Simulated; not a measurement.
Response to strain in ZrSe2

Take ZrSe₂ in the CdI2 type structure (space group P-3m1, No. 164; a = 3.660 Å, c = 5.841 Å; layered, stacked along the Cartesian z axis; relaxed with 0.1 eV smearing) as the base.

Strains are applied to the cell and any free atomic positions relax.

The values are results of Kohn–Sham DFT with the PBEsol-D3(BJ) functional, run with PAW and 420 eV plane waves, spin-orbit coupling left out, not measurements.

Notes on the quantities. energy relative to the base: free energy F.

```json
[
 {"isotropic strain (%)": "-3", "energy relative to the base (meV/atom)": "30.9"},
 {"isotropic strain (%)": "-2", "energy relative to the base (meV/atom)": "13.1"},
 {"isotropic strain (%)": "-1.5", "energy relative to the base (meV/atom)": "7.2"},
 {"isotropic strain (%)": "-1", "energy relative to the base (meV/atom)": "3.1"},
 {"isotropic strain (%)": "-0.5", "energy relative to the base (meV/atom)": "0.8"},
 {"isotropic strain (%)": "0", "energy relative to the base (meV/atom)": "0.0"},
 {"isotropic strain (%)": "0.5", "energy relative to the base (meV/atom)": "0.7"},
 {"isotropic strain (%)": "2", "energy relative to the base (meV/atom)": "?"},
 {"isotropic strain (%)": "2.5", "energy relative to the base (meV/atom)": "16.9"}
]
```

Question: Fit ΔE = Aε² + Bε³ (ε in %) to the rows shown and predict the withheld row.

Answer: Least squares on the printed values gives A = 3.03 and B = -0.13 meV/atom (largest residual 0.1 meV/atom); this predicts 11.1 meV/atom, and the run gives 11.0 meV/atom, in agreement.

No phonon test of stability was made. The final runs are not spin-polarised.
